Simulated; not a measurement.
# ZnSe, response to strain

Consider ZnSe in the zinc blende structure (space group F-43m, No. 216).

```
CELL_PARAMETERS angstrom
      0.00000     2.86650     2.86650
      2.86650     0.00000     2.86650
      2.86650     2.86650     0.00000
ATOMIC_POSITIONS crystal
  Zn 0.00000 0.00000 0.00000
  Se 0.25000 0.25000 0.25000
```

Cartesian axes are those of the cell as printed.

Strains are applied to the cell and any free atomic positions relax; under biaxial strain the out-of-plane vector relaxes too.

Method: DFT with PBE, PAW potentials and a 420 eV plane-wave cutoff, no spin-orbit coupling.

Notes on the quantities. in-plane stress: mean in-plane stress (compression positive).

| change | electron mass | volume per atom | in-plane stress |
|---|---|---|---|
| base | 0.090 mₑ (at Γ) | 23.55 Å³ | – |
| biaxial strain −3.00 %, plane normal [001], relaxed out of plane | 0.098 mₑ out of plane, 0.091 mₑ in plane (at Γ) | 22.90 Å³ | +2.4 GPa |
| biaxial strain −2.50 %, plane normal [001], relaxed out of plane | 0.097 mₑ out of plane, 0.091 mₑ in plane (at Γ) | 23.01 Å³ | +2.0 GPa |
| biaxial strain −2.00 %, plane normal [001], relaxed out of plane | – | 23.12 Å³ | +1.6 GPa |
| biaxial strain −1.50 %, plane normal [001], relaxed out of plane | 0.092 mₑ (at Γ) | 23.23 Å³ | +1.2 GPa |
| biaxial strain +0.50 %, plane normal [001], relaxed out of plane | 0.089 mₑ (at Γ) | 23.65 Å³ | -0.4 GPa |
| biaxial strain +1.00 %, plane normal [001], relaxed out of plane | 0.088 mₑ (at Γ) | 23.75 Å³ | -0.7 GPa |
| biaxial strain +1.50 %, plane normal [001], relaxed out of plane | 0.087 mₑ (at Γ) | 23.85 Å³ | -1.1 GPa |
| biaxial strain +2.50 %, plane normal [001], relaxed out of plane | 0.081 mₑ out of plane, 0.086 mₑ in plane (at Γ) | 24.03 Å³ | -1.7 GPa |
| biaxial strain +3.00 %, plane normal [001], relaxed out of plane | 0.079 mₑ out of plane, 0.086 mₑ in plane (at Γ) | 24.12 Å³ | -2.0 GPa |

The levels and masses belong to the bands next to the band gap. Masses are band curvatures over ±0.01 Å⁻¹ around the edge. Stability against distortions was not tested.
